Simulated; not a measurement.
Take Pt in the fcc (Cu type) structure (space group Fm-3m, No. 225; a = 3.972 Å; relaxed with 0.1 eV smearing) as the base. Axes: x, y, z lie along the cube axes.

Structures relaxed with PBE, scalar-relativistic without spin-orbit coupling.

Base:

Simulated powder pattern, Cu Kα1, λ = 1.54056 Å (kinematic, ideal powder, no thermal factors, no anomalous dispersion; the 8 strongest lines at most, above 2 %, up to 2θ = 90°):

| 2θ (°) | I/Imax (%) | hkl |
|---|---|---|
| 39.25 | 100 | (111) |
| 45.64 | 49 | (200) |
| 66.53 | 33 | (220) |
| 80.06 | 40 | (311) |
| 84.41 | 12 | (222) |

Now apply this change: tensile biaxial strain of 2.08 % in the plane normal to [111], as in epitaxy on a mismatched substrate; the out-of-plane cell vector and the atoms relax.

Q: How do the reflections move or split?

A: 
Simulated powder pattern, Cu Kα1, λ = 1.54056 Å (kinematic, ideal powder, no thermal factors, no anomalous dispersion; the 8 strongest lines at most, above 2 %, up to 2θ = 90°):

```tsv
2θ (°)	d (Å)	I/Imax (%)	hkl
38.62	2.329	100	(1 1 -1)
40.21	2.241	30	(111)
45.37	1.997	64	(200)
65.00	1.434	22	(2 0 -2)
67.20	1.392	20	(220)
78.24	1.221	13	(1 1 -3)
79.26	1.208	26	(3 1 -1)
81.30	1.182	12	(311)
```

The indices refer to the base's conventional cell; one index is shown for lines that coincide. The space group is now R-3m (No. 166).

Stability against distortions was not tested. The final runs are not spin-polarised.
